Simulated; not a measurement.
Consider a 32-atom cell of (Zn,Hg)S started in the zinc blende structure, site fractions Zn 0.875, Hg 0.125, short-range order -0.05 among the nearest mixed sites of the first mixed sublattice (0 is random, a negative value favours unlike neighbours), space group Fmm2 at the end, an ordered arrangement that its symmetry holds. Its start:

```yaml
crystal:
  lattice:
    - [-5.52142, 5.52300, 5.52142]
    - [5.52277, -5.52300, 5.52277]
    - [5.52142, 5.52300, -5.52142]
  atoms:
    - { symbol: Zn, position: [0.00684, 0.25392, 0.75684] }
    - { symbol: Zn, position: [0.00184, 0.50479, 0.50177] }
    - { symbol: Zn, position: [0.99839, 0.74545, 0.24721] }
    - { symbol: Zn, position: [0.24840, 0.00000, 0.75265] }
    - { symbol: Zn, position: [0.00265, 0.00000, 0.99840] }
    - { symbol: Zn, position: [0.25294, 0.25455, 0.50176] }
    - { symbol: Zn, position: [0.24698, 0.49521, 0.24705] }
    - { symbol: Zn, position: [0.49721, 0.74545, 0.74839] }
    - { symbol: Zn, position: [0.24139, 0.74370, 0.99139] }
    - { symbol: Hg, position: [0.50052, 0.00000, 0.50415] }
    - { symbol: Zn, position: [0.49769, 0.25630, 0.24769] }
    - { symbol: Zn, position: [0.75177, 0.50479, 0.75184] }
    - { symbol: Zn, position: [0.49705, 0.49521, 0.99698] }
    - { symbol: Zn, position: [0.75292, 0.74608, 0.50292] }
    - { symbol: Hg, position: [0.75415, 0.00000, 0.25052] }
    - { symbol: Zn, position: [0.75176, 0.25455, 0.00294] }
    - { symbol: S, position: [0.25246, 0.50142, 0.00246] }
    - { symbol: S, position: [0.24976, 0.75087, 0.74884] }
    - { symbol: S, position: [0.23201, 0.00000, 0.50001] }
    - { symbol: S, position: [0.49889, 0.24913, 0.99796] }
    - { symbol: S, position: [0.24796, 0.24913, 0.24889] }
    - { symbol: S, position: [0.50159, 0.50000, 0.75159] }
    - { symbol: S, position: [0.49910, 0.73134, 0.49818] }
    - { symbol: S, position: [0.75001, 0.00000, 0.98201] }
    - { symbol: S, position: [0.48129, 0.00000, 0.23129] }
    - { symbol: S, position: [0.76776, 0.26866, 0.76683] }
    - { symbol: S, position: [0.75104, 0.49858, 0.50104] }
    - { symbol: S, position: [0.99884, 0.75087, 0.99976] }
    - { symbol: S, position: [0.74818, 0.73134, 0.24910] }
    - { symbol: S, position: [0.00018, 0.00000, 0.75018] }
    - { symbol: S, position: [0.01683, 0.26866, 0.51776] }
    - { symbol: S, position: [0.00159, 0.50000, 0.25159] }
```

The mixing enthalpy is taken against the end members in the zinc blende type (which need not be the stable form of HgS), relaxed in the same cell and mesh.

Level of theory: PBE (plane waves to 420 eV, PAW). Scalar-relativistic, without spin–orbit coupling; with elements this heavy it can move edges by tenths of an eV. Its k-point mesh 3×3×3, Fermi–Dirac width 0.01 eV.

```
end member  weight  volume per atom (Å³)  PBE gap (eV)
----------  ------  --------------------  ------------
ZnS          0.875                 20.19          2.01
HgS          0.125                 26.81          0.00
```

### Question
Predict the alloy's volume, bond lengths, mixing enthalpy and gap.

### Answer
* **volume per atom**: 20.89 Å³
* **S–Zn bonds (within 1.22 times the sum of covalent radii)**: 2.364 Å on average, from 2.340 to 2.381 (56)
* **Hg–S bonds (within 1.22 times the sum of covalent radii)**: 2.553 Å on average, from 2.551 to 2.558 (8)
* **mixing enthalpy per site of the mixed sublattice**: 18 meV
* **departure of the mean lattice parameter from Vegard's line**: under 0.15 %, inside the noise of the relaxations
* **PBE gap over the mesh and listed points off it**: 1.51 eV
